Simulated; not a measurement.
A set of related cells and their band gap.

Cell A: C (diamond, Fd-3m), 2 atoms in the cell, k-point mesh 16×16×16 on the run's own vectors.
```
C
1.0
    0.00000     1.78581     1.78581
    1.78581     0.00000     1.78581
    1.78581     1.78581     0.00000
C
2
Cartesian
  0.89291   0.89291   0.89291
  0.00000   0.00000   0.00000
```

Cell B: C (sp3 polytype, P6₃/mmc), 12 atoms in the cell, k-point mesh 18×18×4 on the run's own vectors.
```
CELL_PARAMETERS angstrom
      2.52050     0.00000     0.00000
     -1.26025     2.18282     0.00000
      0.00000     0.00000    12.42903
ATOMIC_POSITIONS crystal
  C  0.66667 0.33333 0.35491
  C  0.33333 0.66667 0.64509
  C  0.33333 0.66667 0.85491
  C  0.66667 0.33333 0.14509
  C  0.66667 0.33333 0.02077
  C  0.33333 0.66667 0.97923
  C  0.33333 0.66667 0.52077
  C  0.66667 0.33333 0.47923
  C  0.00000 0.00000 0.68686
  C  0.00000 0.00000 0.31314
  C  0.00000 0.00000 0.18686
  C  0.00000 0.00000 0.81314
```

Cell C: C (sp3 polytype, P6₃/mmc), 8 atoms in the cell, k-point mesh 18×18×4 on the run's own vectors.
```xyz
8
Lattice="2.5181 0.0000 0.0000 -1.2590 2.1807 0.0000 0.0000 0.0000 8.3047" Properties=species:S:1:pos:R:3 pbc="T T T"
C      0.0000     0.0000     4.9244
C      0.0000     0.0000     3.3803
C      0.0000     0.0000     0.7721
C      0.0000     0.0000     7.5326
C      0.0000     1.4538     2.8607
C      1.2590     0.7269     5.4439
C      1.2590     0.7269     7.0131
C      0.0000     1.4538     1.2916
```

Cell D: C (lonsdaleite, P6₃/mmc), 4 atoms in the cell, k-point mesh 18×18×8 on the run's own vectors.
```
CELL_PARAMETERS angstrom
      2.51157     0.00000     0.00000
     -1.25579     2.17509     0.00000
      0.00000     0.00000     4.18033
ATOMIC_POSITIONS crystal
  C  0.33333 0.66667 0.06273
  C  0.66667 0.33333 0.93727
  C  0.66667 0.33333 0.56273
  C  0.33333 0.66667 0.43727
```

All numbers come from an electronic-structure code, plane waves with PAW, its PAW set soft_1, cutoff 500 eV. The structures are at rest with PBE; other levels are single points on them. Neutral cells; Fermi-Dirac smearing of at most 0.05 eV in the solids, energies taken to zero width. The lattices are those relaxed with PBE, so at other levels the solids can be strained. Cells are local rest points, mostly with their start's symmetry. A dispersion term ran beside these levels; it doesn't touch the electrons. Gaps are highest filled to lowest empty Kohn-Sham level on the run's k-point mesh, states of defects and surfaces included; edges off the mesh make the true gap smaller, and under 0.08 eV counts as none.

Question: Predict the band gap (eV) of each cell with r2SCAN.

Answer: 
```
system           r2SCAN
------  ---------------
A       4.34 (indirect)
B       4.64 (indirect)
C       4.77 (indirect)
D       3.63 (indirect)
```

With r2SCAN the value is lowest for D and highest for C.
